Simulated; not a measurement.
```
CELL_PARAMETERS angstrom
      0.00224     2.18098     2.17667
      2.18098     0.00224     2.17667
      2.18323     2.18323     0.00000
ATOMIC_POSITIONS crystal
  Si 0.24990 0.24990 0.25010
  C  0.00010 0.00010 0.99990
```

Computed with PBEsol with spin-orbit coupling, rigid bands (plane waves, PAW). Condition of this run: uniaxial stress along [110] of -1 GPa (compression positive) (the target of the relaxation). How the cell was made: cell and atoms relaxed with PBEsol, then loaded as said.

Predict the hole conductivity mass (n e² τ/σ) at 300 K, by direction if it differs.

About 0.70 mₑ along x, y and z, but not isotropic: the stress couples x and y, so holes are heavier along [110] and lighter along [1-10].

Predict the electron conductivity mass (n e² τ/σ) at 300 K, by direction if it differs.

0.28 (x), 0.28 (y), 0.34 (z) mₑ.

And the band gap?

1.22 eV at this level; semilocal functionals usually fall short of the measured gap.

Rigid bands, one relaxation time for all states, no polarons.
